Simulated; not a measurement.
Input and output of a dielectric-response calculation for BaMg2Sb2 (P-3m1, 5 atoms in the cell).

Method: LDA (PW92), default PAW files made with PBE (plane waves).

```xyz
5
Lattice="4.7841 0.0000 0.0000 -2.3921 4.1432 0.0000 0.0000 0.0000 8.1813" Properties=species:S:1:pos:R:3 pbc="T T T"
Ba     0.0000     0.0000     0.0000
Mg     2.3921     1.3811     3.0816
Mg     0.0000     2.7621     5.0997
Sb     2.3921     1.3811     5.9765
Sb     0.0000     2.7621     2.2048
```

Reference input (self-consistent single point, DFT, LDA (PW92), plane waves, default PAW files made with PBE): basis.ecutwfc = 420 eV; kpoints.mp_grid.grid = 6 6 3; hamiltonian.xc = lda; hamiltonian.pseudopotentials = {kind: paw} (the program's default PAW files); scf.occupations.method = fixed. This run's input differs from it in these lines:

Input:
```diff
@@ -12,3 +12,3 @@
 basis:
-  ecutwfc: 420.0 eV
+  ecutwfc: 250.0 eV
 kpoints:
@@ -20,6 +20,3 @@
   occupations: { method: fixed }
-output:
-  forces: true
-  eigenvalues: true
-  stress: true
+dielectric: {}
```

Log, with long lists cut:

```
SCF iter   1: F=—  HF=-22255.806269 eV  |F-HF|=—  |Δ(HF+E_count)|=         —  Δρ=1.48e-2  dr2=1.31e-1  ethr=1.77e-3  ⟨swp⟩=4.9  Hψ=4225  notcnv=0  defer=120
all-band conjugate gradients solve this SCF's bands
preconditioner: auto → Resta (q_TF=auto, 2.312 Å⁻¹)
SCF iter   2: F=—  HF=-22255.715114 eV  |F-HF|=—  |Δ(HF+E_count)|=   9.12e-2  Δρ=5.60e-3  dr2=1.71e-2  ethr=2.19e-4  ⟨swp⟩=2.0  Hψ=2517  notcnv=0  defer=135
   [... lines left out ...]
SCF iter   7: F=—  HF=-22255.706875 eV  |F-HF|=—  |Δ(HF+E_count)|=   1.01e-6  Δρ=6.12e-6  dr2=2.09e-7  ethr=4.10e-9  ⟨swp⟩=2.0  Hψ=1422  notcnv=0  defer=51
SCF iter   8: F=—  HF=-22255.706875 eV  |F-HF|=—  |Δ(HF+E_count)|=   1.53e-9  Δρ=1.65e-6  dr2=1.49e-8  ethr=3.49e-10  ⟨swp⟩=2.1  Hψ=1599  notcnv=0  defer=51
SCF iter   9: F=—  HF=-22255.706875 eV  |F-HF|=—  |Δ(HF+E_count)|=   1.81e-9  Δρ=3.04e-7  dr2=2.93e-10  ethr=2.49e-11  ⟨swp⟩=2.0  Hψ=1422  notcnv=0  defer=51
SCF iter  10: F=-22255.706875 eV  HF=-22255.706875 eV  |F-HF|=0.00e0  |Δ(HF+E_count)|=  7.64e-11  Δρ=6.91e-8  dr2=1.48e-11  ethr=1.00e-12  ⟨swp⟩=10.8  Hψ=5125  notcnv=0
SCF 1 converged in 10 iterations: F = -22255.706875 eV  dr2 = 1.48e-11
DFPT response loops at Γ: preconditioner auto → Resta (q_TF=auto, 2.312 Å⁻¹)  ε∞=8.7 (no band partly filled) …
── the response to a field inside a basis, on 10×10×6 k-points: an SCF that follows is theirs, and a resumed run solves both again ──
Crystal: 5 atoms, lattice volume = 162.166 Å³
Bands: 31, of which v1, the nominal top of the filled ones, is band 30 counted from 1 (29 counted from 0)
k-points: 165 of 600 (irreducible under 4 space group operations)
Initial density: handed on by an earlier stage of this run
Initial wavefunctions: pseudopotential atomic-orbital guess (no wavefunctions were taken with the density)
   [... lines left out ...]
Free energy (F): -22255.706875 eV
Fermi energy:    6.574198 eV
   [... lines left out ...]
         0.00000    0.00000   -3.35271
    site 4:
        -3.09518    0.00000    0.00000
         0.00000   -3.09518    0.00000
        -0.00000    0.00000   -3.35271
  Z* charge neutrality: 2.431e-2 e pre-enforcement
  solved inside a basis spanned on kpoints, on 10×10×6 k-points, its susceptibility summed on 14×14×8: ε∞ is read to err by 8.2e-2, Z* by 5.3e-2 e (field_mesh …
```

The run converged; its two SCFs took 16 iterations in all, 10 of them in the first. 

Summary of the result:
- Free energy E − TS (on the zero of these files) = -22255.7069 eV
- Top of the valence band (on the code's own zero) = 6.57 eV
- Gap on the k-point mesh = 0.80 eV
- ε∞ with the response solved on 10×10×6 k-points and the susceptibility summed on 14×14×8 (xx, yy, zz) = 10.6, 10.6, 10.7
- Born charges from the same response run (mean of the diagonal, e) = Ba 2.77, Mg 1.80, Mg 1.80, Sb -3.18, Sb -3.18

The starting cell comes from a database of computed structures (which also holds hypothetical and non-ambient phases and stackings), without a prior relaxation at this level. Its lattice was rescaled by up to half a per cent. Spin-orbit coupling is off. The cutoff lies below the one recommended for these files.

Cost on one core of a shared machine: roughly 5 min.
